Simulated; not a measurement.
# Band offsets of CdS against MgS

Offsets in eV, CdS less MgS, by the potential line-up in superlattices of n layers of MgS and m of CdS; lattices are PBE's; HSE06 edges stand on the PBE line-up; where a layer carries a field, the mean of both interfaces. Materials are held in the type named, stable or not.

Values marked by level come from PBE (plane waves to 420 eV, PAW); HSE06 (plane waves to 420 eV, PAW). Geometries and values that name no level are of the first. No spin–orbit coupling; PBE gaps are too small against experiment. HSE06 ran on meshes of its own (5×5×4, 5×5×3, 5×4×5, 6×6×2); its edges and gaps are taken over the mesh and over extra points off it, mostly where PBE has its edges.

```csv
type and plane,in-plane lattice,n/m,interfaces,ΔEv PBE,ΔEc PBE,ΔEv HSE06,ΔEc HSE06
(1) zinc blende (001),CdS,6/6,plain,+0.57,–,+0.66,–
(2) zinc blende (001),Ge,6/6,plain,+0.78,–,+0.87,–
(3) zinc blende (001),MgS,6/6,plain,+0.88,–,+0.96,–
(4) zinc blende (110),CdS,7/7,plain,+0.54,–,+0.62,–
(5) zinc blende (110),MgS,7/7,plain,+0.98,–,+1.06,–
(6) zinc blende (111),CdS,4/5,plain,+0.52,–,___,–
(7) zinc blende (111),Ge,4/5,plain,+0.83,–,+0.90,–
(8) zinc blende (111),MgS,4/5,plain,___,–,+1.04,–
```

Q: Some entries are withheld; supply them.

A: 
- (6) zinc blende (111), ΔEv HSE06: +0.59
- (8) zinc blende (111), ΔEv PBE: +0.95
